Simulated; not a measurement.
**A constructed model of the (111) surface of fcc Rh, (√3x√3)R30° layer of Sn, one a cell, on the site that continues the host's stacking (bottom of the slab: a bare face, its two planes held)**

Calculation: PBE (plane waves to 420 eV, PAW).

Set-up: 19 atoms, 13.5 Å thick at the start with caps and adatoms (thin: gaps and levels are the slab's own); mesh 9x9x1; 0.1 eV smearing; dipole correction on; 6 atoms held, the rest relaxed; held to the start's symmetry, so lower structures may exist; no spin, no spin-orbit, no U. It is one candidate, not shown to be the stable structure of the face.

```
Property                                             Value
-----------------------------  ---------------------------
work function of the top face                      4.35 eV
energy released by relaxation                      0.40 eV
cost                           very roughly 6 core-minutes
```
